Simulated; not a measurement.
Base system: a 16-atom supercell of AlP in the zinc blende structure (space group F-43m, No. 216; a = 5.5078 Å) at its relaxed geometry.

Level of theory: PBE, no spin-orbit coupling.

For the base:

```
Quantity    Value
--------  -------
Pressure  0.0 GPa
```

Now apply this change: a neutral Li interstitial (started 2.25 Å from the nearest host atom), atoms relaxed at fixed cell, starting from a slightly rattled geometry.

Q: What happens to the final site of the added atom and pressure?

A: The final site of the added atom amounts to 4 Al at 2.47 Å and 6 P at 2.73 Å; the pressure goes from zero to 0.9 GPa.

Other magnetic orders, which the real material may have, were not ruled out. The cell is small, so the values are those of an ordered compound at a high defect concentration; dilute-limit values will differ. A case with no gap was solved on a k-mesh chosen for an insulator, which is coarse for it. Starting moments died away, wholly or in part, for Li interstitial (started 2.25 Å from the nearest host atom); another magnetic solution may exist. The defect cell is spin-polarised and ends with 0.0 μB.
